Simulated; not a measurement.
A periodic model of liquid or glassy (it is in mid-quench) W24Si24: The frame is taken from the quench, at a set temperature of 1885 K (mean kinetic temperature of the ramp that ends there 2190 K), run with the CHGNet potential and a short-range wall. The volume is set by the preparation, not predicted. It is a model cell: composition and starting density were chosen by hand, and all elements were melted together. Levels lie close to the Fermi energy in this frame, and no moments were tried. The stretch lasted under a few ps.

```yaml
crystal:
  lattice:
    - [9.03195, 0.00000, 0.00000]
    - [0.00000, 9.03195, 0.00000]
    - [0.00000, 0.00000, 9.03195]
  atoms:
    - { symbol: W, position: [0.78264, 0.55148, 0.02490] }
    - { symbol: W, position: [0.12223, 0.78306, 0.59890] }
    - { symbol: W, position: [0.49060, 0.95064, 0.84484] }
    - { symbol: W, position: [0.54361, 0.22303, 0.22997] }
    - { symbol: W, position: [0.40023, 0.75171, 0.59776] }
    - { symbol: W, position: [0.00788, 0.29391, 0.58781] }
    - { symbol: W, position: [0.31524, 0.61977, 0.35674] }
    - { symbol: W, position: [0.80213, 0.58917, 0.60540] }
    - { symbol: W, position: [0.26359, 0.82095, 0.10262] }
    - { symbol: W, position: [0.58535, 0.00229, 0.57962] }
    - { symbol: W, position: [0.02935, 0.07508, 0.40639] }
    - { symbol: W, position: [0.83342, 0.36901, 0.32044] }
    - { symbol: W, position: [0.54492, 0.20652, 0.78088] }
    - { symbol: W, position: [0.61465, 0.77993, 0.37117] }
    - { symbol: W, position: [0.33687, 0.98961, 0.36718] }
    - { symbol: W, position: [0.33207, 0.14897, 0.04694] }
    - { symbol: W, position: [0.02139, 0.29437, 0.10411] }
    - { symbol: W, position: [0.24671, 0.26264, 0.32494] }
    - { symbol: W, position: [0.24670, 0.09797, 0.62543] }
    - { symbol: W, position: [0.77370, 0.84274, 0.08636] }
    - { symbol: W, position: [0.29871, 0.64105, 0.85288] }
    - { symbol: W, position: [0.02688, 0.01578, 0.06200] }
    - { symbol: W, position: [0.24895, 0.35233, 0.82977] }
    - { symbol: W, position: [0.51261, 0.40039, 0.98221] }
    - { symbol: Si, position: [0.18581, 0.89750, 0.84304] }
    - { symbol: Si, position: [0.58776, 0.53105, 0.47183] }
    - { symbol: Si, position: [0.02956, 0.71128, 0.96928] }
    - { symbol: Si, position: [0.70934, 0.27257, 0.53532] }
    - { symbol: Si, position: [0.55998, 0.54518, 0.21180] }
    - { symbol: Si, position: [0.04389, 0.52566, 0.45289] }
    - { symbol: Si, position: [0.05856, 0.55825, 0.22660] }
    - { symbol: Si, position: [0.70293, 0.80004, 0.78354] }
    - { symbol: Si, position: [0.76171, 0.06293, 0.85040] }
    - { symbol: Si, position: [0.09811, 0.83734, 0.31529] }
    - { symbol: Si, position: [0.71259, 0.42823, 0.81477] }
    - { symbol: Si, position: [0.87292, 0.82413, 0.45646] }
    - { symbol: Si, position: [0.01856, 0.52256, 0.74885] }
    - { symbol: Si, position: [0.78638, 0.07100, 0.23769] }
    - { symbol: Si, position: [0.96726, 0.01764, 0.68905] }
    - { symbol: Si, position: [0.52274, 0.94968, 0.16929] }
    - { symbol: Si, position: [0.75160, 0.25668, 0.03212] }
    - { symbol: Si, position: [0.28117, 0.45128, 0.10908] }
    - { symbol: Si, position: [0.54887, 0.69679, 0.98879] }
    - { symbol: Si, position: [0.26678, 0.41639, 0.55829] }
    - { symbol: Si, position: [0.48011, 0.49828, 0.70208] }
    - { symbol: Si, position: [0.44696, 0.24027, 0.51137] }
    - { symbol: Si, position: [0.84898, 0.66648, 0.26437] }
    - { symbol: Si, position: [0.97889, 0.20707, 0.85535] }
```

Computed with PBE, scalar-relativistic without spin-orbit coupling (plane waves to 420 eV, PAW). Sampling: one k-point at (1/4, 1/4, 1/4); Fermi-Dirac width 0.1 eV; no spin polarisation. One k-point is coarse where levels lie close to the Fermi energy, as here: forces can move by some tenths of an eV/Å on a denser mesh.

Q: What static pressure (without the ions' kinetic part) does the frame have on this sampling and cutoff?

A: 4.60 GPa

Q: Give the DFT forces beside those of the CHGNet potential, and the mean absolute difference of the components.

A: 
```json
[
 {"atom": "W1", "Fx": "3.04", "Fy": "0.11", "Fz": "1.34", "Fx CHGNet": "3.46", "Fy CHGNet": "0.28", "Fz CHGNet": "2.51"},
 {"atom": "W2", "Fx": "-0.79", "Fy": "0.42", "Fz": "-0.66", "Fx CHGNet": "-2.04", "Fy CHGNet": "-0.39", "Fz CHGNet": "-0.84"},
 {"atom": "W3", "Fx": "-2.48", "Fy": "-2.83", "Fz": "2.68", "Fx CHGNet": "-2.74", "Fy CHGNet": "-2.77", "Fz CHGNet": "3.06"},
 {"atom": "W4", "Fx": "0.43", "Fy": "0.75", "Fz": "2.08", "Fx CHGNet": "0.71", "Fy CHGNet": "0.91", "Fz CHGNet": "2.01"},
 {"atom": "W5", "Fx": "1.45", "Fy": "1.30", "Fz": "0.78", "Fx CHGNet": "1.71", "Fy CHGNet": "1.00", "Fz CHGNet": "0.48"},
 {"atom": "W6", "Fx": "-0.12", "Fy": "-0.20", "Fz": "1.02", "Fx CHGNet": "-0.76", "Fy CHGNet": "-0.14", "Fz CHGNet": "0.60"},
 {"atom": "W7", "Fx": "-1.44", "Fy": "-0.04", "Fz": "-0.38", "Fx CHGNet": "-0.99", "Fy CHGNet": "0.27", "Fz CHGNet": "-0.54"},
 {"atom": "W8", "Fx": "0.83", "Fy": "0.69", "Fz": "0.27", "Fx CHGNet": "1.21", "Fy CHGNet": "0.85", "Fz CHGNet": "-0.93"},
 {"atom": "W9", "Fx": "1.11", "Fy": "-0.40", "Fz": "-0.96", "Fx CHGNet": "1.64", "Fy CHGNet": "-0.01", "Fz CHGNet": "-0.85"},
 {"atom": "W10", "Fx": "0.47", "Fy": "-0.90", "Fz": "-1.94", "Fx CHGNet": "1.07", "Fy CHGNet": "-0.21", "Fz CHGNet": "-0.89"},
 {"atom": "W11", "Fx": "-1.73", "Fy": "0.52", "Fz": "-0.56", "Fx CHGNet": "-1.70", "Fy CHGNet": "0.60", "Fz CHGNet": "-0.71"},
 {"atom": "W12", "Fx": "0.36", "Fy": "1.10", "Fz": "-0.72", "Fx CHGNet": "0.16", "Fy CHGNet": "1.17", "Fz CHGNet": "-0.93"},
 {"atom": "W13", "Fx": "-1.54", "Fy": "1.64", "Fz": "-2.00", "Fx CHGNet": "-1.47", "Fy CHGNet": "1.94", "Fz CHGNet": "-1.03"},
 {"atom": "W14", "Fx": "-0.18", "Fy": "1.61", "Fz": "0.14", "Fx CHGNet": "-0.46", "Fy CHGNet": "0.82", "Fz CHGNet": "0.03"},
 {"atom": "W15", "Fx": "0.49", "Fy": "-1.04", "Fz": "0.19", "Fx CHGNet": "0.33", "Fy CHGNet": "-1.42", "Fz CHGNet": "0.49"},
 {"atom": "W16", "Fx": "-0.53", "Fy": "-1.15", "Fz": "-0.06", "Fx CHGNet": "-1.07", "Fy CHGNet": "-0.96", "Fz CHGNet": "-0.11"},
 {"atom": "W17", "Fx": "1.23", "Fy": "0.82", "Fz": "0.47", "Fx CHGNet": "1.72", "Fy CHGNet": "1.45", "Fz CHGNet": "1.48"},
 {"atom": "W18", "Fx": "-1.46", "Fy": "0.17", "Fz": "0.05", "Fx CHGNet": "-1.58", "Fy CHGNet": "1.31", "Fz CHGNet": "-0.10"},
 {"atom": "W19", "Fx": "1.12", "Fy": "-0.87", "Fz": "2.10", "Fx CHGNet": "0.31", "Fy CHGNet": "-1.09", "Fz CHGNet": "1.53"},
 {"atom": "W20", "Fx": "-1.71", "Fy": "1.70", "Fz": "-3.61", "Fx CHGNet": "-0.79", "Fy CHGNet": "1.45", "Fz CHGNet": "-3.43"},
 {"atom": "W21", "Fx": "-1.29", "Fy": "-0.23", "Fz": "0.67", "Fx CHGNet": "-0.84", "Fy CHGNet": "0.11", "Fz CHGNet": "0.91"},
 {"atom": "W22", "Fx": "0.34", "Fy": "-3.06", "Fz": "1.10", "Fx CHGNet": "0.08", "Fy CHGNet": "-1.59", "Fz CHGNet": "0.46"},
 {"atom": "W23", "Fx": "-1.66", "Fy": "0.06", "Fz": "0.07", "Fx CHGNet": "-1.46", "Fy CHGNet": "-0.72", "Fz CHGNet": "0.05"},
 {"atom": "W24", "Fx": "-0.69", "Fy": "1.30", "Fz": "0.62", "Fx CHGNet": "-1.08", "Fy CHGNet": "1.24", "Fz CHGNet": "0.41"},
 {"atom": "Si25", "Fx": "0.71", "Fy": "2.12", "Fz": "-0.21", "Fx CHGNet": "0.70", "Fy CHGNet": "1.73", "Fz CHGNet": "-0.23"},
 {"atom": "Si26", "Fx": "-1.40", "Fy": "-0.93", "Fz": "-1.21", "Fx CHGNet": "-1.82", "Fy CHGNet": "-1.24", "Fz CHGNet": "-1.35"},
 {"atom": "Si27", "Fx": "-0.49", "Fy": "0.01", "Fz": "0.77", "Fx CHGNet": "-0.97", "Fy CHGNet": "0.38", "Fz CHGNet": "0.35"},
 {"atom": "Si28", "Fx": "0.75", "Fy": "-0.52", "Fz": "1.10", "Fx CHGNet": "0.24", "Fy CHGNet": "-0.37", "Fz CHGNet": "1.24"},
 {"atom": "Si29", "Fx": "0.16", "Fy": "-1.02", "Fz": "1.01", "Fx CHGNet": "0.15", "Fy CHGNet": "-0.81", "Fz CHGNet": "0.77"},
 {"atom": "Si30", "Fx": "-0.01", "Fy": "0.21", "Fz": "3.80", "Fx CHGNet": "-0.34", "Fy CHGNet": "0.69", "Fz CHGNet": "3.76"},
 {"atom": "Si31", "Fx": "2.21", "Fy": "-1.00", "Fz": "-5.42", "Fx CHGNet": "2.27", "Fy CHGNet": "-1.55", "Fz CHGNet": "-4.84"},
 {"atom": "Si32", "Fx": "1.54", "Fy": "-1.40", "Fz": "-0.78", "Fx CHGNet": "1.27", "Fy CHGNet": "-1.28", "Fz CHGNet": "-0.70"},
 {"atom": "Si33", "Fx": "0.00", "Fy": "-2.60", "Fz": "0.24", "Fx CHGNet": "-0.15", "Fy CHGNet": "-2.64", "Fz CHGNet": "0.35"},
 {"atom": "Si34", "Fx": "0.24", "Fy": "-0.86", "Fz": "-0.86", "Fx CHGNet": "0.99", "Fy CHGNet": "-1.58", "Fz CHGNet": "-0.69"},
 {"atom": "Si35", "Fx": "1.80", "Fy": "-0.55", "Fz": "-3.70", "Fx CHGNet": "1.32", "Fy CHGNet": "-1.29", "Fz CHGNet": "-4.16"},
 {"atom": "Si36", "Fx": "-0.30", "Fy": "2.05", "Fz": "1.96", "Fx CHGNet": "0.11", "Fy CHGNet": "2.10", "Fz CHGNet": "2.21"},
 {"atom": "Si37", "Fx": "1.78", "Fy": "0.96", "Fz": "1.79", "Fx CHGNet": "2.23", "Fy CHGNet": "1.15", "Fz CHGNet": "1.84"},
 {"atom": "Si38", "Fx": "0.52", "Fy": "0.77", "Fz": "1.17", "Fx CHGNet": "0.92", "Fy CHGNet": "1.02", "Fz CHGNet": "0.65"},
 {"atom": "Si39", "Fx": "0.15", "Fy": "-1.37", "Fz": "-1.60", "Fx CHGNet": "0.75", "Fy CHGNet": "-1.35", "Fz CHGNet": "-1.83"},
 {"atom": "Si40", "Fx": "0.13", "Fy": "0.51", "Fz": "-1.70", "Fx CHGNet": "-0.26", "Fy CHGNet": "0.05", "Fz CHGNet": "-1.95"},
 {"atom": "Si41", "Fx": "0.04", "Fy": "1.11", "Fz": "0.87", "Fx CHGNet": "0.14", "Fy CHGNet": "0.89", "Fz CHGNet": "0.54"},
 {"atom": "Si42", "Fx": "-1.28", "Fy": "0.15", "Fz": "0.24", "Fx CHGNet": "-1.19", "Fy CHGNet": "-0.35", "Fz CHGNet": "0.03"},
 {"atom": "Si43", "Fx": "-1.38", "Fy": "0.81", "Fz": "-0.78", "Fx CHGNet": "-1.60", "Fy CHGNet": "1.01", "Fz CHGNet": "-0.57"},
 {"atom": "Si44", "Fx": "-1.39", "Fy": "0.52", "Fz": "0.20", "Fx CHGNet": "-0.70", "Fy CHGNet": "0.60", "Fz CHGNet": "-0.09"},
 {"atom": "Si45", "Fx": "-0.23", "Fy": "-0.64", "Fz": "1.16", "Fx CHGNet": "-0.25", "Fy CHGNet": "-0.57", "Fz CHGNet": "1.20"},
 {"atom": "Si46", "Fx": "1.32", "Fy": "-0.80", "Fz": "-1.19", "Fx CHGNet": "1.50", "Fy CHGNet": "-0.77", "Fz CHGNet": "-1.02"},
 {"atom": "Si47", "Fx": "-1.79", "Fy": "-0.68", "Fz": "0.72", "Fx CHGNet": "-2.06", "Fy CHGNet": "-1.62", "Fz CHGNet": "1.16"},
 {"atom": "Si48", "Fx": "1.66", "Fy": "1.74", "Fz": "-0.27", "Fx CHGNet": "1.33", "Fy CHGNet": "1.68", "Fz CHGNet": "-0.29"}
]
```
(forces in eV/Å)
Mean absolute difference 0.346 eV/Å against an r.m.s. DFT component of 1.36 eV/Å.
